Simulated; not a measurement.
Pressure series in GaSb

Base system: GaSb in the zinc blende structure (space group F-43m, No. 216; a = 6.132 Å).

Cell and atoms are relaxed at each pressure.

Calculations: r2SCAN/PAW, no spin-orbit coupling.

Base values:

```
Quantity   Result
--------  -------
Band gap  0.41 eV
```

Task: The aim is a band gap between 0.72 eV and 0.78 eV. Which of these changes reaches it?
A) pressure −1 GPa
B) pressure −2 GPa
C) pressure 18 GPa

Result: C, pressure 18 GPa. It gives 0.74 eV; pressure −1 GPa gives 0.26 eV; pressure −2 GPa gives 0.10 eV. Changes not listed may reach it too

With Sb present, leaving out spin-orbit coupling can change the band edges. Load acts through the strain it causes; cell and atoms are relaxed under it. Stability against distortions was not tested. Tetrahedral semiconductors of this kind turn to denser phases somewhere between about 1 and 50 GPa; those were not computed, so compressed cells here can lie past the real transition. A zero or small gap of GaSb under pressure −1 GPa and GaSb under pressure −2 GPa can be the functional's error rather than a property of the material.
